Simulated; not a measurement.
# (CsSnBr3)n/(CsCaBr3)m (001) superlattices, cubic perovskite type

Atoms and period relaxed at a fixed in-plane lattice; gaps on the mesh and listed points. Materials are held in the type named, stable or not. Perovskites are cubic and untilted by symmetry.

Level of theory: PBE (plane waves to 420 eV, PAW). Scalar-relativistic, without spin–orbit coupling.

| n/m | in-plane lattice | period (Å) | PBE gap (eV) |
|---|---|---|---|
| 1/4 | CsSnBr3 | 28.82 | 1.44 |
| 1/8 | CsSnBr3 | 51.69 | 1.44 |
| 3/5 | CsSnBr3 | 46.33 | 0.98 |
| 4/4 | CsSnBr3 | 46.51 | 0.89 |
| 4/6 | CsSnBr3 | 57.94 | 0.89 |
